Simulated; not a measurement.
A self-consistent single point of BaS3 (P-42_1m, 8 atoms in the cell) with the unnamed code.

Method of the run: LDA (PW92), PAW files made with PBE (plane waves; the unnamed code).

```
CELL_PARAMETERS angstrom
      6.95196     0.00000     0.00000
      0.00000     6.95196     0.00000
      0.00000     0.00000     4.21601
ATOMIC_POSITIONS crystal
  Ba 0.50000 0.50000 0.00000
  Ba 0.00000 0.00000 0.00000
  S  0.67788 0.82212 0.47519
  S  0.82212 0.32212 0.52481
  S  0.32212 0.17788 0.47519
  S  0.17788 0.67788 0.52481
  S  0.50000 0.00000 0.21151
  S  0.00000 0.50000 0.78849
```

Reference input (self-consistent single point, DFT, PBEsol, plane waves, PAW files made with PBE): kpoints.mp_grid.grid = 3 3 5; hamiltonian.xc = pbesol; hamiltonian.pseudopotentials = {kind: paw} (the program's default PAW files); scf.occupations.method = fermi_dirac; scf.occupations.width = 0.05 eV. This run's input differs from it in these lines:

Unnamed-code input:
```diff
@@ -18,3 +18,3 @@
 hamiltonian:
-  xc: pbesol
+  xc: lda
   pseudopotentials: { paw: { folder: ./paw }, kind: paw }
```

Output (repeated stretches shortened):

```
SCF iter   1: F=—  HF=-16790.365027 eV  |F-HF|=—  |Δ(HF+E_count)|=         —  Δρ=4.80e-2  dr2=1.43e1  ethr=3.10e-3  ⟨swp⟩=12.4  Hψ=2113  notcnv=0
all-band conjugate gradients solve this SCF's bands
preconditioner: auto → Resta (q_TF=auto, 2.200 Å⁻¹)
SCF iter   2: F=—  HF=-16786.546699 eV  |F-HF|=—  |Δ(HF+E_count)|=    3.82e0  Δρ=2.18e-2  dr2=2.01e0  ethr=3.10e-3  ⟨swp⟩=4.9  Hψ=873  notcnv=0  defer=20
   [... lines left out ...]
SCF iter   5: F=—  HF=-16785.756805 eV  |F-HF|=—  |Δ(HF+E_count)|=   1.06e-3  Δρ=5.43e-4  dr2=7.82e-4  ethr=1.14e-5  ⟨swp⟩=2.0  Hψ=467  notcnv=0  defer=20
SCF iter   6: F=—  HF=-16785.756732 eV  |F-HF|=—  |Δ(HF+E_count)|=   7.33e-5  Δρ=1.09e-4  dr2=3.25e-5  ethr=1.40e-6  ⟨swp⟩=2.0  Hψ=447  notcnv=0  defer=20
SCF iter   7: F=—  HF=-16785.756730 eV  |F-HF|=—  |Δ(HF+E_count)|=   2.16e-6  Δρ=2.43e-5  dr2=1.37e-6  ethr=5.80e-8  ⟨swp⟩=2.3  Hψ=513  notcnv=0  defer=20
SCF iter   8: F=-16785.756730 eV  HF=-16785.756730 eV  |F-HF|=1.24e-8  |Δ(HF+E_count)|=   4.18e-7  Δρ=4.80e-6  dr2=6.29e-8  ethr=1.79e-10  ⟨swp⟩=17.1  Hψ=2308  notcnv=0
SCF 1 converged in 8 iterations: F = -16785.756730 eV  dr2 = 6.29e-8
Free energy (F): -16785.756730 eV
Internal energy: -16785.756730 eV  (E = F + TS)
E sigma→0 (E₀):  -16785.756730 eV
Entropy (-TS):   -0.000000 eV (-0.000 meV/atom)
Fermi energy:    7.217277 eV
--- Forces (eV/Å), atoms counted from 1 ---
  atom   1  Ba    -0.00000000    -0.00000000     0.00000000
  atom   2  Ba    -0.00000000     0.00000000     0.00000000
  atom   3  S      0.12288627    -0.12288627     0.06207797
  atom   4  S     -0.12288627    -0.12288627    -0.06207797
  atom   5  S     -0.12288627     0.12288627     0.06207797
  atom   6  S      0.12288627     0.12288627    -0.06207797
  atom   7  S      0.00000000     0.00000000    -0.13501220
  atom   8  S      0.00000000    -0.00000000     0.13501220
--- Stress (GPa, compression-positive) ---
       -3.685839       0.000000       0.000000
        0.000000      -3.685839      -0.000000
        0.000000      -0.000000      -3.713193
  P = ⅓ Tr σ = -3.6950 GPa (-36.950 kbar)
  The stress holds the Pulay correction. Without it, at fixed plane waves, as pw.x and ABINIT print it: P = -3.7318 GPa
```

The run converged in 8 iterations. Against the reference run the pressure goes from -2.08 to -3.69 GPa, the largest force goes from 0.243 to 0.185 eV/Å and the gap on the mesh goes from 1.375 to 1.321 eV.

The starting cell comes from a database of computed structures (which also holds hypothetical and non-ambient phases and stackings), without a prior relaxation at this level. With a pressure of about -4 GPa the cell is away from its equilibrium volume at this level. The unnamed code's pressure includes its estimate of the finite-basis (Pulay) stress.
